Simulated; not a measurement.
Troubleshooting the program: a failed run on SrCu₄As₂ (R-3m, 7 atoms in the cell). The aim is a self-consistent single point with DFT, LDA (PW92), plane waves, default PAW files made with PBE.

Cell that was meant: a = 8.2375 Å, b = 8.2375 Å, c = 8.2375 Å, α = 29.23°, β = 29.23°, γ = 29.23°.

Part of the input:

```yaml
crystal:
  lattice:
    - [1.09985500, 0.63500200, 4.17001300]
    - [-1.09985500, 0.63500200, 4.17001300]
    - [0.00000000, -1.27000300, 4.17001300]
  atoms:
    - { symbol: Sr, position: [0.00000000, 0.00000000, 0.00000000] }
    - { symbol: Cu, position: [0.55920300, 0.55920300, 0.55920300] }
```

The program printed (abridged):

```
SCF iter   1: F=—  HF=-41064.468883 eV  |F-HF|=—  |Δ(HF+E_count)|=         —  Δρ=4.18e0  dr2=8.92e3  ethr=1.77e-3  ⟨swp⟩=86.9  Hψ=67652  notcnv=0  defer=197
all-band conjugate gradients solve this SCF's bands
preconditioner: auto → Kerker (q_TF=auto, 3.740 Å⁻¹)
SCF iter   2: F=—  HF=-40070.605184 eV  |F-HF|=—  |Δ(HF+E_count)|=    9.94e2  S|Δr|=    0.00e0  Δρ=3.11e0  dr2=5.86e3  ethr=1.77e-3  ⟨swp⟩=31.1  Hψ=23719  notcnv=0  defer=252
   [... lines left out ...]
SCF iter  12: F=—  HF=-38547.132107 eV  |F-HF|=—  |Δ(HF+E_count)|=   7.13e-5  S|Δr|=    0.00e0  Δρ=4.07e-4  dr2=6.55e-5  ethr=2.05e-7  ⟨swp⟩=7.2  Hψ=7581  notcnv=0  defer=144
SCF iter  13: F=—  HF=-38547.132109 eV  |F-HF|=—  |Δ(HF+E_count)|=   1.66e-6  S|Δr|=    0.00e0  Δρ=4.74e-5  dr2=2.00e-7  ethr=5.65e-8  ⟨swp⟩=5.7  Hψ=5816  notcnv=0  defer=139
SCF iter  14: F=-38547.132110 eV  HF=-38547.132110 eV  |F-HF|=8.29e-8  |Δ(HF+E_count)|=   1.34e-6  S|Δr|=    0.00e0  Δρ=2.10e-5  dr2=7.25e-8  ethr=8.62e-11  ⟨swp⟩=88.8  Hψ=58808  notcnv=0
Error: refused after 14 iterations: one_centre_occupation = 2.48e0 (threshold 2.00e0); read on the Cu atom at site 4 (counted from 0), in its partial waves of l = 1. The loop had accepted its state. The figure is how many electrons the atom's PAW partial-wave expansion lays in one spin orbital inside its sphere. Of a state that the partial waves describe, at an atom whose sphere does not reach far into another's, it is at most what a level can hold: about one, and more with the corrected tetrahedra; the threshold leaves room over one. Most likely the run has filled a ghost state, a level that the dataset's projectors bind and the atom lacks (a dataset that is sound under one [...]
```

Problem. What is wrong, and how is it fixed?

Solution. The fault is this: lattice multiplied by the bohr radius once too often. Bohr and ångström differ by a factor of 1.89; the cell that the program reads is then far too large or far too small. To fix it, give the lengths in the unit that the key or card expects. The run ended without a result after 14 iterations.

The sound input it was made from differs as follows (other fixes are possible):
```diff
-    - [1.09985500, 0.63500200, 4.17001300]
-    - [-1.09985500, 0.63500200, 4.17001300]
-    - [0.00000000, -1.27000300, 4.17001300]
+    - [2.07842500, 1.19997900, 7.88018300]
+    - [-2.07842500, 1.19997900, 7.88018300]
+    - [0.00000000, -2.39995800, 7.88018300]
```

With that input, the run converged in 8 iterations: free energy E − TS (on the zero of these files) -39216.9507 eV; Fermi level (on the code's own zero) 13.05 eV; pressure -6.14 GPa; largest force (vector length) 0.132 eV/Å (DFT, LDA (PW92), plane waves, default PAW files made with PBE).

On the sound input: the starting cell comes from a database of computed structures (which also holds hypothetical and non-ambient phases and stackings), without a prior relaxation at this level. Spin polarisation is off. With a pressure of about -6 GPa the cell is away from its equilibrium volume at this level. The program's pressure includes its estimate of the finite-basis (Pulay) stress. The run gives no clean gap (levels at the Fermi energy touch, overlap or are partly filled at this smearing), which alone does not show that the compound is a metal.
